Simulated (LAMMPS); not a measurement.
Quenches with several potentials: a melt of Si (diamond structure), cooled from 2530 K to 300 K at 3e+12 K/s, at zero pressure.

Models:
- MEAM AlSiMgCuFe.meam: classical MD, pair style meam, file AlSiMgCuFe.meam (LAMMPS); Jelinek, Groh, Horstemeyer, Houze, Kim, Wagner, Moitra and Baskes, Phys Rev B, 85, 245102 (2012)
- MEAM Si_1.meam.spline: classical MD, pair style meam/spline, file Si_1.meam.spline (LAMMPS); Lenosky, Sadigh, Alonso, Bulatov, de la Rubia, Kim, Voter and Kress, Modell Simul Mater Sci Eng, 8, 825 (2000)
- MEAM library.meam-Si: classical MD, pair style meam, file library.meam (library.meam-Si) (LAMMPS); Baskes, Phys Rev B, 46, 2727-2742 (1992)
- Si.edip: classical MD, pair style edip, file Si.edip (LAMMPS); Justo, Bazant, Kaxiras, Bulatov and Yip, Phys Rev B, 58, 2539 (1998)
- Si.sw: classical MD, pair style sw, file Si.sw (LAMMPS); Stillinger and Weber,  Phys Rev B, 31, 5262, (1985)
- Si.tersoff.modc: classical MD, pair style tersoff/mod/c, file Si.tersoff.modc (LAMMPS)
- SiCGe.tersoff-Si(D)-Ge: classical MD, pair style tersoff, file SiCGe.tersoff (SiCGe.tersoff-Si(D)-Ge) (LAMMPS); Tersoff, Phys Rev B, 39, 5566 (1989)
- SiC_1994.tersoff: classical MD, pair style tersoff, file SiC_1994.tersoff (LAMMPS); Tersoff, Phys Rev B, 49, 16349 (1994)
- SiC_Erhart-Albe.tersoff: classical MD, pair style tersoff, file SiC_Erhart-Albe.tersoff (LAMMPS); Erhart and Albe, Phys Rev B, 71, 035211 (2005)

| potential | state | density | coordination number | most common Si-Si-Si angle | energy above the crystal | rough cost (ms per atom and simulated ps) |
|---|---|---|---|---|---|---|
| Si.edip | glass | 2.27 g/cm³ (one sample) | 4.08 (counted to 2.78 Å) | at the 3° bin centred on 109.5°, after smoothing over three bins (mean of all 108°) | 0.222 eV/atom | 1 to 3 |
| MEAM AlSiMgCuFe.meam | glass | 2.37 g/cm³ (one sample) | 5.88 (counted to 3.10 Å) | - | 0.271 eV/atom | 3 to 10 |
| MEAM Si_1.meam.spline | glass | 3.24 g/cm³ (one sample) | 7.66 (counted to 3.10 Å) | at the 3° bin centred on 58.5°, after smoothing over three bins (mean of all 99°) | 0.139 eV/atom | 10 to 30 |
| MEAM library.meam-Si | glass | 2.37 g/cm³ (one sample) | 5.50 (counted to 3.14 Å) | at the 3° bin centred on 106.5°, after smoothing over three bins (mean of all 102°) | 0.304 eV/atom | 1 to 3 |
| Si.sw | glass | 2.42 g/cm³ (one sample) | 4.43 (counted to 2.90 Å) | at the 3° bin centred on 106.5°, after smoothing over three bins (mean of all 107°) | 0.206 eV/atom | 3 to 10 |
| Si.tersoff.modc | glass | 2.32 g/cm³ (one sample) | 4.09 (counted to 2.82 Å) | at the 3° bin centred on 112.5°, after smoothing over three bins (mean of all 109°) | 0.202 eV/atom | 3 to 10 |
| SiCGe.tersoff-Si(D)-Ge | glass | 2.27 g/cm³ (one sample) | 4.07 (counted to 2.82 Å) | at the 3° bin centred on 109.5°, after smoothing over three bins (mean of all 109°) | 0.236 eV/atom | 1 to 3 |
| SiC_1994.tersoff | glass | 2.27 g/cm³ (one sample) | 4.07 (counted to 2.82 Å) | at the 3° bin centred on 109.5°, after smoothing over three bins (mean of all 109°) | 0.232 eV/atom | 1 to 3 |
| SiC_Erhart-Albe.tersoff | glass | 2.27 g/cm³ (one sample) | 4.05 (counted to 2.78 Å) | at the 3° bin centred on 106.5°, after smoothing over three bins (mean of all 109°) | 0.264 eV/atom | 1 to 3 |

Costs are rough: whole-run CPU time with set-up and analysis, from shared machines, in bands a factor of about three wide.

Caution: the potential MEAM library.meam-Si is a first-neighbour MEAM set with a 4 Å cutoff, used here without a parameter file and away from the static properties it was fitted to.
